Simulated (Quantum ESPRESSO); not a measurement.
Checking a run of Quantum ESPRESSO on CdS (P6_3mc, 4 atoms in the cell). The aim is a self-consistent single point with DFT, PBE, plane waves, GBRV 1.5 ultrasoft (PBE) pseudopotentials.

The input file:

```fortran
&CONTROL
    calculation = 'scf',
    prefix = 'scf',
    outdir = './work',
    pseudo_dir = './',
    tprnfor = .true.,
    tstress = .true.,
/
&SYSTEM
    ibrav = 0,
    nat = 4,
    ntyp = 2,
    ecutwfc = 6,
    ecutrho = 30,
    occupations = 'fixed',
    nbnd = 24,
/
&ELECTRONS
    conv_thr = 1.0d-9,
/
ATOMIC_SPECIES
Cd   112.4140  cd_pbe_v1.uspp.F.UPF
S     32.0600  s_pbe_v1.4.uspp.F.UPF
ATOMIC_POSITIONS {crystal}
Cd    0.6666666667    0.3333333333    0.5002200000
Cd    0.3333333333    0.6666666667    0.0002200000
S     0.6666666667    0.3333333333    0.8767800000
S     0.3333333333    0.6666666667    0.3767800000
K_POINTS {automatic}
6 6 4  0 0 0
CELL_PARAMETERS {angstrom}
   4.0808769124     0.0000000000     0.0000000000
  -2.0404384562     3.5341430759     0.0000000000
   0.0000000000     0.0000000000     6.6365700000
```

The program printed (abridged):

```
     Message from routine setup:
     using ibrav=0 with symmetry is DISCOURAGED, use correct ibrav instead
     G-vector sticks info
     --------------------
     sticks:   dense  smooth     PW     G-vecs:    dense   smooth      PW
   [... lines left out ...]
     S                 6.00    32.06000     S ( 1.00)

     12 Sym. Ops. (no inversion) found ( 6 have fractional translation)

   Cartesian axes

     site n.     atom                  positions (alat units)
         1        Cd     tau(   1) = (   0.5000000   0.2886751   0.8134882  )
         2        Cd     tau(   2) = (  -0.0000000   0.5773503   0.0003578  )
         3        S      tau(   3) = (   0.5000000   0.2886751   1.4258729  )
         4        S      tau(   4) = (  -0.0000000   0.5773503   0.6127425  )

     number of k points=    21
                       cart. coord. in units 2pi/alat
        k(    1) = (   0.0000000   0.0000000   0.0000000), wk =   0.0138889
        k(    2) = (   0.0000000   0.0000000   0.1537269), wk =   0.0277778
        k(    3) = (   0.0000000   0.0000000  -0.3074538), wk =   0.0138889
   [... 18 lines left out ...]

     Dense  grid:     1785 G-vectors     FFT dimensions: (  15,  15,  24)

     Smooth grid:     1279 G-vectors     FFT dimensions: (  15,  15,  20)

     Initial potential from superposition of free atoms

     starting charge      34.9998, renormalised to      36.0000

     negative rho (up, down):  2.396E-01 0.000E+00
     Self-consistent Calculation

     iteration #  1     ecut=     6.00 Ry     beta= 0.70

     total energy              =    -205.99551061 Ry
     estimated scf accuracy    <      63.52165979 Ry

     iteration #  2     ecut=     6.00 Ry     beta= 0.70

     total energy              =    -220.45292618 Ry
     estimated scf accuracy    <      25.71600597 Ry

     iteration #  3     ecut=     6.00 Ry     beta= 0.70

     total energy              =    -224.95496349 Ry
     estimated scf accuracy    <       1.65301260 Ry

   [... 7 blocks of this kind left out ...]

     iteration # 11     ecut=     6.00 Ry     beta= 0.70

     total energy              =    -225.26146681 Ry
     estimated scf accuracy    <          1.2E-09 Ry

     iteration # 12     ecut=     6.00 Ry     beta= 0.70
     End of self-consistent calculation

     highest occupied, lowest unoccupied level (ev):    12.0172   10.5170

!    total energy              =    -225.26146678 Ry
     estimated scf accuracy    <          9.1E-12 Ry

     convergence has been achieved in  12 iterations

     Forces acting on atoms (cartesian axes, Ry/au):

     atom    1 type  1   force =     0.00000000    0.00000000    0.02930006
     atom    2 type  1   force =     0.00000000   -0.00000000    0.02930006
     atom    3 type  2   force =     0.00000000    0.00000000   -0.02930006
     atom    4 type  2   force =    -0.00000000   -0.00000000   -0.02930006

     Total force =     0.058600     Total SCF correction =     0.000006

          total   stress  (Ry/bohr**3)                   (kbar)     P=    -2062.78
  -0.01405279   0.00000000   0.00000000        -2067.24        0.00        0.00
   0.00000000  -0.01405279   0.00000000            0.00    -2067.24        0.00
   0.00000000   0.00000000  -0.01396197            0.00        0.00    -2053.88

   JOB DONE.
```

Question: Can these results be used? Check the input.

Answer: The run is not sound. The fault is a basis or grid far too coarse for these potentials. The error of an incomplete plane-wave basis or grid does not cancel at such settings. To fix it, restore the cutoff that the potentials need and check convergence. The run converged in 12 iterations without an error; against the sound input the free energy rises by 179 eV/atom, the pressure goes from 5.62 to -206.3 GPa and the largest force goes from 0.001 to 0.753 eV/Å.

The sound input it was made from differs as follows (other fixes are possible):
```diff
-    ecutwfc = 6,
-    ecutrho = 30,
+    ecutwfc = 40,
+    ecutrho = 200,
```

With that input, the run converged in 9 iterations: free energy E − TS -3779.9677 eV; top of the valence band (on the code's own zero) 6.10 eV; gap on the k-point mesh 1.27 eV; pressure 5.62 GPa (DFT, PBE, plane waves, GBRV 1.5 ultrasoft (PBE) pseudopotentials).

On the sound input: the starting cell comes from a database of computed structures (which also holds hypothetical and non-ambient phases and stackings), without a prior relaxation at this level. Its lattice was rescaled by a random factor within 2.5 % of one. With a pressure of about 6 GPa the cell is away from its equilibrium volume at this level.
